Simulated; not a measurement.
This input is the reference run, MgO in the rock salt structure (space group Fm-3m, No. 225), computed with PBE/PAW, no spin-orbit coupling, earlier PAW set:

Input:
```yaml
crystal:
  lattice:
    - [0, 2.1272247671, 2.1272247671]
    - [2.1272247671, 0, 2.1272247671]
    - [2.1272247671, 2.1272247671, 0]
  atoms:
    - { symbol: O, position: [0, 0, 0] }
    - { symbol: Mg, position: [0.5, 0.5, 0.5] }
basis: { ecutwfc: 420, ecutrho_ratio: 4, xc_grid: 2, fft_grid_basis: typed }
kpoints: { mp_grid: { grid: [13, 13, 13] } }
hamiltonian:
  xc: pbe
  dispersion: none
  pseudopotentials: { paw: { folder: ./paw }, kind: paw }
scf: { occupations: { method: fermi_dirac, width: 0.05 }, convergence: { dr2_threshold: 0.0000000002 } }
output: { forces: true, stress: true }
checkpoint: { write: state.ck, write_every: 1000 }
```

Question: Write the input for this change: the cell is compressed by 5.34 % along x with no lateral relaxation, atoms relaxed at fixed cell.

Answer: 
Input:
```yaml
crystal:
  lattice:
    - [0, 2.1272247671, 2.1272247671]
    - [2.0136309645, 0, 2.1272247671]
    - [2.0136309645, 2.1272247671, 0]
  atoms:
    - { symbol: O, position: [0, 0, 0] }
    - { symbol: Mg, position: [0.5, 0.5, 0.5] }
basis: { ecutwfc: 420, ecutrho_ratio: 4, xc_grid: 2, fft_grid_basis: typed }
kpoints: { mp_grid: { grid: [13, 13, 13] } }
hamiltonian:
  xc: pbe
  dispersion: none
  pseudopotentials: { paw: { folder: ./paw }, kind: paw }
scf: { occupations: { method: fermi_dirac, width: 0.05 }, convergence: { dr2_threshold: 0.0000000002 } }
relax: { f_tol: 0.005, max_steps: 50 }
output: { forces: true, stress: true }
checkpoint: { write: state.ck, write_every: 1000 }
```
This is the input that was run.

The cells carry an imposed strain or load. Whether these cells are dynamically stable was not tested.
